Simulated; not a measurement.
zinc blende ZnSe, (001) cell, strained to BeTe (held in plane at the lattice of BeTe): strain -1.20 and -1.20 % in plane, +1.34 % along the normal after relaxing.

```xyz
4
Lattice="4.0051 0.0000 0.0000 0.0000 4.0051 0.0000 0.0000 0.0000 5.8097" Properties=species:S:1:pos:R:3 pbc="T T T"
Zn     0.0000     0.0000     0.0000
Se     2.0026     0.0000     1.4524
Zn     2.0026     2.0026     2.9049
Se     0.0000     2.0026     4.3573
```

Methods: PBE (plane waves to 420 eV, PAW); r2SCAN (plane waves to 500 eV, PAW); PBE with spin-orbit coupling (plane waves to 420 eV, PAW); HSE06 (plane waves to 420 eV, PAW); HSE06 with spin-orbit coupling (plane waves to 420 eV, PAW). Geometries and values that name no level are of the first. Values not marked SOC have no spin–orbit coupling; PBE gaps are too small against experiment. Its k-point mesh 8×8×6, Fermi–Dirac width 0.01 eV. HSE06 ran on meshes of its own (5×5×4, 4×4×3); its edges and gaps are taken over the mesh and over extra points off it, mostly where PBE has its edges.

All levels ran on one geometry.

```csv
level,mesh,gap (eV),valence edge over the mean potential (eV),conduction edge (eV)
PBE,8×8×6,1.16,1.49,2.65
r2SCAN,8×8×6,1.73,1.18,2.91
HSE06,5×5×4,2.27,0.85,3.12
PBE+SOC,8×8×6,1.04,1.62,2.65
HSE06+SOC,4×4×3,2.14,1.00,3.13
```
